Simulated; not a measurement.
## Tetragonal perovskite PbTiO3

Level of theory: r²SCAN (PAW).

Run with plane-wave cutoff 600 eV, 6×6×6 k mesh, no spin polarisation, scalar-relativistic PAW data made under PBE.

Cell (measured lattice):

PbTiO$_{3}$ is taken in the tetragonal space group P4mm (No. 99), Pearson symbol tP5. Lattice parameters: a = b = 3.904 Å, c = 4.152 Å, α = β = γ = 90.00°. Ti on 1b has 1 O at 1.764 Å and 4 O at 1.980 Å and 1 O at 2.388 Å. Pb on 1a is surrounded by 4 O at 2.507 Å and 4 O at 2.802 Å. O1 on 1b sees 1 Ti at 1.764 Å and 1 Ti at 2.388 Å and 4 Pb at 2.802 Å. O2 on 2c is surrounded by 2 Ti at 1.980 Å and 2 Pb at 2.507 Å. (Neighbours: up to the widest gap in distance over summed covalent radii, below 1.35, at either atom; cation-cation and far metal-metal contacts left out.)

```json
{
  "elastic constant C11": "254 GPa",
  "elastic constant C12": "107 GPa",
  "elastic constant C13": "78.2 GPa",
  "elastic constant C33": "69.4 GPa",
  "elastic constant C44": "58.0 GPa",
  "elastic constant C66": "108 GPa",
  "Voigt–Reuss–Hill bulk modulus": "95.6 GPa",
  "Voigt–Reuss–Hill shear modulus (Hill average)": "54.6 GPa",
  "young_modulus": "138 GPa",
  "poisson_ratio": "0.260"
}
```

Measured, for comparison: elastic constant C11 237 GPa, elastic constant C12 90 GPa, elastic constant C13 70 GPa, elastic constant C33 60 GPa, elastic constant C44 69 GPa, elastic constant C66 104 GPa (room temperature, not corrected to a static lattice; as tabulated in arXiv:0803.1729). Computed (rounded) less measured: elastic constant C11 +7 %, elastic constant C12 +19 %, elastic constant C13 +12 %, elastic constant C33 +16 %, elastic constant C44 -16 %, elastic constant C66 +4 %. A static lattice is as a rule a little smaller and stiffer than an uncorrected measurement, which narrows the difference in the elastic constant C11, elastic constant C66 and would widen misses of the other sign.

Note: the cell isn't this level's own, so it is under some stress, which shifts stiffness and frequencies.

Elastic constants are with the ions relaxed.

Spin–orbit coupling is not included; it can shift volumes and moduli of such heavy elements.

The computed numbers hold no vibrational or temperature effects.
